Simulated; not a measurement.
**WSe2: strain along the normal**

WSe2 (2H layered, P6_3/mmc, 18.695 Å³/atom at rest, c along z) under an equal strain ε in the (0001) plane with the normal axis free, as in a coherent film. PBEsol-D3(BJ) in a plane-wave DFT program (PAW, default set), 420 eV, 12×12×3 Γ-centred mesh, Fermi-Dirac smearing 0.05 eV; ions are relaxed within the symmetry of each cell.

Here s stands for strain and y for normal strain.

| strain (%) | normal strain (%) |
|---|---|
| -3.00 | ? |
| -1.20 | 0.49 |
| -0.60 | 0.24 |
| 0.00 | 0.00 |
| 0.60 | -0.24 |
| 1.20 | -0.48 |

The 5 complete rows are fitted with a straight line, y against s. Means: s 0, y 0.002. About the means, the sum of products is -1.4520 and the sum of squares of s is 3.6000; the slope is their ratio. Least squares gives y = 0.002 - 0.4033·s. Residuals (row less fit): 0.004, -0.004, -0.002, 0.000, 0.002; standard error 0.004 (degrees of freedom: 3). The slope, -0.40 ± 0.00, is the elastic response of the normal axis, −2C13/C33.

Problem. Predict the withheld y at s = -3.00 from the fit, and compare with the calculation.

Solution. y = 0.002 - 0.4033 × (-3.0) = 1.212%. The calculation gives 1.26%, 0.048% above the prediction (2.8 % of the range of y in the table). The row lies outside the fitted rows, so this is an extrapolation. The fitted rows scatter only by rounding.

One order more, fitted to all 11 runs of the series, follows each within 0.01, so the miss is the next term of a smooth law. Rows are the converged runs of the series near zero and its far end; series whose fitted rows scatter by over a few per cent of the range, as at a crossing or softening among them, aren't shown in this form. Most that stay on the fit to the last digits aren't either.
